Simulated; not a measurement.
Consider Ge in the diamond structure (space group Fd-3m, No. 227; a = 5.676 Å).

One thing is altered: the cell is scaled by 0.9519 in all directions, atoms relaxed at fixed cell.

Levels (PAW): PBEsol (420 eV, without spin-orbit coupling); r2SCAN (500 eV, no spin-orbit coupling); HSE06 (420 eV, spin-orbit coupling left out).

One geometry, relaxed with PBEsol, under each level:

Notes on the quantities. hole mass: degenerate bands, along [100].

```json
[
 {"level": "PBEsol", "band gap": "0.26 eV", "lowest conduction level above the VBM at special points": "X 0.44 eV; L 0.57 eV; U 0.95 eV; K 0.95 eV", "electron mass": "0.93 mₑ along k, 0.17 mₑ across (off the special points)", "hole mass": "0.057, 0.19, 0.19 mₑ (at Γ)", "pressure": "14.15 GPa"},
 {"level": "r2SCAN", "band gap": "0.57 eV", "lowest conduction level above the VBM at special points": "X 0.78 eV; L 0.96 eV; U 1.29 eV; K 1.29 eV", "electron mass": "0.91 mₑ along k, 0.17 mₑ across (off the special points)", "hole mass": "0.073, 0.18, 0.18 mₑ (at Γ)", "pressure": "14.83 GPa"},
 {"level": "HSE06", "band gap": "0.84 eV", "lowest conduction level above the VBM at special points": "X 1.04 eV; L 1.33 eV; U 1.58 eV; Γ 2.34 eV", "electron mass": "–", "hole mass": "–", "pressure": "–"}
]
```

Single points use the geometry relaxed with PBEsol. Their cutoffs differ, which shifts pressures a little. HSE06 gaps are upper bounds (no full band path). The cells carry an imposed strain or load. Masses are band curvatures over ±0.01 Å⁻¹ around the edge. Along k means along the line from Γ to the band edge. No phonon test of stability was made. A zero or small gap of Ge can be the functional's error rather than a property of the material.
